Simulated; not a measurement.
## WSe2 under a change: uniaxial strain ε_xx = −1.80 %

Base system: WSe2 (space group P6_3/mmc, No. 194; a = 3.2790 Å, c = 12.7862 Å; layered, stacked along the Cartesian z axis). Axes: x lies along a and z along c of the hexagonal cell.

One thing is altered: uniaxial strain ε_xx = −1.80 %, all other strain components held at zero; the atoms relax in the strained cell.

Method: PBE-D3(BJ), PAW, 420 eV (spin-orbit coupling left out). k-mesh 12×12×3 (Γ-centred); smearing 0.05 eV (Fermi–Dirac).

```csv
quantity,base,changed,shift
volume per atom,19.84 Å³,19.49 Å³,-0.357 Å³
space group,P6_3/mmc (No. 194),Cmcm (No. 63),–
shortest interatomic distance,2.534 Å,2.525 Å,-0.009 Å
energy relative to the base (free energy F),0 meV/atom,+4.3 meV/atom,+4.3 meV/atom
"pressure (mean of the normal stresses, compression positive)",0.00 GPa,1.61 GPa,+1.61 GPa
band gap,0.87 eV,0.88 eV,+0.01 eV
gap character,–,"indirect, Γ → Σ₀–Γ (41 % along)",–
electron mass,–,"0.43 mₑ along x, 0.49 mₑ along y, 0.40 mₑ along z (off the special points)",–
"valence-band top at Γ (three highest levels, from the VBM)","0.00, -0.96, -1.20 eV","0.00, -0.97, -1.24 eV",–
largest internal atomic displacement,–,0.013 Å,–
"stress (xx, yy, zz, yz, xz, xy; compression positive)",–,"(3.92, 0.65, 0.25, 0.00, 0.00, 0.00) GPa",–
```

Spin-orbit coupling, missing from the scalar runs, can matter with W. Masses are band curvatures over ±0.01 Å⁻¹ around the edge. Whether these cells are dynamically stable was not tested. k-point labels follow each cell's own Brillouin zone.
